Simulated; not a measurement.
A 143-atom cell of Al on the Si site + C vacancy in 6H silicon carbide, charge 0, off equilibrium (a step of a relaxation). The numbers are results of PBE, PAW (plane waves to 420 eV), not measurements. Γ-point k-points, spin-polarised from a moment of 1 μB. The relaxation began from the geometry relaxed at the charge before, with small random moves.

```
143
Lattice="9.285 0.000 0.000 0.000 10.721 0.000 0.000 0.000 15.186" Properties=species:S:1:pos:R:3 pbc="T T T"
Si     0.003     0.000     7.599
Si     0.027    -0.024    15.073
Al    -0.006     1.875     2.556
Si     0.002     1.784    12.635
Si    -0.011     3.592     5.050
Si     0.003     3.575    10.123
Si     1.546     0.936     5.061
Si     1.546     0.889    10.122
Si     1.554     2.678     7.593
Si     1.599     2.711    15.198
Si     1.580     4.439     2.515
Si     1.550     4.463    12.643
C      0.002     0.001     9.501
C     -0.022     1.787     4.514
C      0.020     1.775    14.551
C      0.004     3.573     6.958
C     -0.001     3.565    12.026
C      1.556     0.888     6.975
C      1.546     0.888    12.022
C      1.603     2.669     1.871
C      1.549     2.678     9.502
C      1.545     4.457     4.428
C      1.552     4.474    14.542
Si    -0.002     5.358     7.589
Si     0.000     5.347    15.181
Si    -0.001     7.124     2.536
Si    -0.003     7.144    12.642
Si    -0.026     8.940     5.080
Si     0.000     8.927    10.117
Si     1.546     6.247     5.064
Si     1.553     6.253    10.124
Si     1.547     8.040     7.586
Si     1.546     8.026    15.170
Si     1.654     9.787     2.549
Si     1.550     9.829    12.629
C      0.003     5.354     1.893
C     -0.003     5.356     9.494
C     -0.004     7.143     4.429
C     -0.005     7.144    14.546
C      0.000     8.928     6.955
C     -0.001     8.936    12.019
C      1.547     6.247     6.954
C      1.553     6.251    12.015
C      1.548     8.029     1.921
C      1.550     8.034     9.494
C      1.537     9.863     4.447
C      1.548     9.840    14.532
Si     3.093     0.002     7.599
Si     3.126     0.040    15.164
Si     3.077     1.838     2.533
Si     3.101     1.789    12.637
Si     3.090     3.571     5.062
Si     3.096     3.568    10.120
Si     4.643     0.895     5.068
Si     4.638     0.891    10.121
Si     4.647     2.676     7.591
Si     4.640     2.680    15.186
Si     4.640     4.472     2.535
Si     4.646     4.463    12.645
C      3.065    -0.003     1.913
C      3.092    -0.001     9.500
C      3.083     1.774     4.462
C      3.105     1.789    14.534
C      3.100     3.569     6.955
C      3.100     3.576    12.021
C      4.648     0.891     6.962
C      4.643     0.888    12.011
C      4.643     2.676     1.904
C      4.646     2.680     9.490
C      4.642     4.470     4.430
C      4.641     4.465    14.552
Si     3.092     5.358     7.595
Si     3.091     5.360    15.179
Si     3.110     7.142     2.533
Si     3.096     7.146    12.643
Si     3.100     8.928     5.066
Si     3.099     8.933    10.125
Si     4.638     6.249     5.061
Si     4.643     6.253    10.126
Si     4.639     8.041     7.586
Si     4.643     8.046    15.182
Si     4.644     9.823     2.543
Si     4.643     9.826    12.646
C      3.096     5.370     1.894
C      3.100     5.359     9.497
C      3.089     7.149     4.429
C      3.101     7.147    14.550
C      3.090     8.934     6.949
C      3.096     8.935    12.021
C      4.643     6.249     6.952
C      4.641     6.257    12.016
C      4.645     8.046     1.903
C      4.647     8.044     9.497
C      4.643     9.835     4.428
C      4.646     9.825    14.552
Si     6.187    -0.001     7.593
Si     6.192     0.045    15.164
Si     6.198     1.780     2.521
Si     6.185     1.784    12.645
Si     6.186     3.570     5.059
Si     6.194     3.570    10.121
Si     7.740     0.904     5.043
Si     7.741     0.890    10.121
Si     7.741     2.682     7.595
Si     7.708     2.685    15.149
Si     7.704     4.450     2.508
Si     7.736     4.471    12.642
C      6.218     0.039     1.877
C      6.190     0.001     9.497
C      6.222     1.780     4.412
C      6.188     1.781    14.537
C      6.193     3.577     6.955
C      6.186     3.576    12.020
C      7.727     0.891     6.972
C      7.737     0.890    12.027
C      7.702     2.714     1.864
C      7.732     2.679     9.495
C      7.737     4.465     4.423
C      7.738     4.469    14.545
Si     6.190     5.362     7.590
Si     6.186     5.363    15.180
Si     6.179     7.139     2.536
Si     6.191     7.141    12.643
Si     6.180     8.921     5.063
Si     6.192     8.929    10.122
Si     7.741     6.247     5.058
Si     7.742     6.252    10.122
Si     7.739     8.041     7.594
Si     7.737     8.023    15.177
Si     7.657     9.765     2.530
Si     7.739     9.834    12.633
C      6.193     5.374     1.894
C      6.186     5.356     9.493
C      6.196     7.151     4.426
C      6.188     7.149    14.543
C      6.198     8.939     6.952
C      6.193     8.928    12.026
C      7.735     6.255     6.958
C      7.735     6.257    12.015
C      7.747     8.011     1.897
C      7.739     8.038     9.488
C      7.760     9.868     4.438
C      7.707     9.816    14.585
```

Q: Which atoms (counted from 1) feel the largest forces, and how much energy is released by the end of this relaxation?

A: 
```json
[
 {"atom": "Si34", "Fx": "-1.35", "Fy": "-0.41", "Fz": "1.01", "size (eV/Å)": "1.74"},
 {"atom": "C60", "Fx": "0.96", "Fy": "1.07", "Fz": "-0.85", "size (eV/Å)": "1.67"},
 {"atom": "C142", "Fx": "-0.74", "Fy": "-1.09", "Fz": "-0.51", "size (eV/Å)": "1.42"},
 {"atom": "C116", "Fx": "-1.08", "Fy": "-0.50", "Fz": "-0.56", "size (eV/Å)": "1.31"},
 {"atom": "Si10", "Fx": "-0.94", "Fy": "-0.73", "Fz": "-0.47", "size (eV/Å)": "1.28"},
 {"atom": "Si50", "Fx": "0.60", "Fy": "-0.94", "Fz": "0.46", "size (eV/Å)": "1.20"}
]
```
Relaxation lowers the energy by 0.69 eV.
